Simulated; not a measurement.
**A computed series for SrVO3: response to strain**

The reference is SrVO₃ in the cubic perovskite structure (space group Pm-3m, No. 221; a = 3.841 Å; ferromagnetic). Axes: x, y, z lie along the cube axes.

Strains are applied to the cell and any free atomic positions relax; under biaxial strain the out-of-plane vector relaxes too.

All numbers come from r2SCAN (PAW, no spin-orbit coupling).

Notes on the quantities. energy relative to the base: free energy F; pressure: mean of the normal stresses, compression positive.

| change | energy relative to the base | pressure | largest site moment |
|---|---|---|---|
| base | 0 meV/atom | 0.0 GPa | 0.82 μB |
| biaxial strain −2.53 %, plane normal [001], relaxed out of plane | +17 meV/atom | ? | 0.79 μB |
| uniaxial strain ε_yy = −4.40 % | +27 meV/atom | 10.4 GPa | 0.76 μB |
| uniaxial strain ε_zz = −5.39 % | +42 meV/atom | 13.3 GPa | 0.73 μB |
| uniaxial strain ε_zz = +5.14 % | +25 meV/atom | -8.2 GPa | 0.84 μB |
| tensor shear ε_xy = −1.73 % | ? | 0.1 GPa | 0.82 μB |
| tensor shear ε_yz = +3.74 % | +25 meV/atom | ? | 0.82 μB |
| tensor shear ε_yz = −0.62 % | +0.7 meV/atom | 0.0 GPa | 0.82 μB |

Question: Some entries are withheld; estimate them.

Answer: 
- biaxial strain −2.53 %, plane normal [001], relaxed out of plane, pressure: 6.8 GPa
- tensor shear ε_xy = −1.73 %, energy relative to the base: +5.4 meV/atom
- tensor shear ε_yz = +3.74 %, pressure: 0.6 GPa

Real SrVO₃ is a paramagnetic metal without magnetic order; the ferromagnetic state and its moments here are r2SCAN's, and other magnetic states were not compared. Without a gap, meshes like the base's 12×12×12 leave anisotropic stresses uncertain by several tenths of a GPa, and small strain energies with them. No phonon test of stability was made. No Hubbard U is applied.
